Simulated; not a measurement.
The reference is C in the diamond structure (space group Fd-3m, No. 227).

```
C
1.0
    0.00000     1.78578     1.78578
    1.78578     0.00000     1.78578
    1.78578     1.78578     0.00000
C
2
Direct
  0.50000   0.50000   0.50000
  0.75000   0.75000   0.75000
```

Cartesian axes are those of the cell as printed.

Method: PBE (PAW; 420 eV plane waves; without spin-orbit coupling).

Strains are applied to the cell and any free atomic positions relax.

One change was made to it. Results:

```tsv
quantity	base	after
smallest direct gap	5.58 eV	5.13 eV
energy relative to the base (free energy F)	0 meV/atom	+12 meV/atom
```

Problem. Name the change that was made.
(A) strain tensor (xx, yy, zz, yz, xz, xy) = (+1.30, −0.58, +1.39, −0.64, −0.64, +0.30) %
(B) isotropic strain +0.23 %
(C) strain tensor (xx, yy, zz, yz, xz, xy) = (+1.41, −1.82, −0.11, −0.09, +0.87, −0.05) %

Solution. C, strain tensor (xx, yy, zz, yz, xz, xy) = (+1.41, −1.82, −0.11, −0.09, +0.87, −0.05) %. For comparison, the smallest direct gap in the other runs: strain tensor (xx, yy, zz, yz, xz, xy) = (+1.30, −0.58, +1.39, −0.64, −0.64, +0.30) % gives 5.00 eV; isotropic strain +0.23 % gives 5.56 eV.

Stability against distortions was not tested.
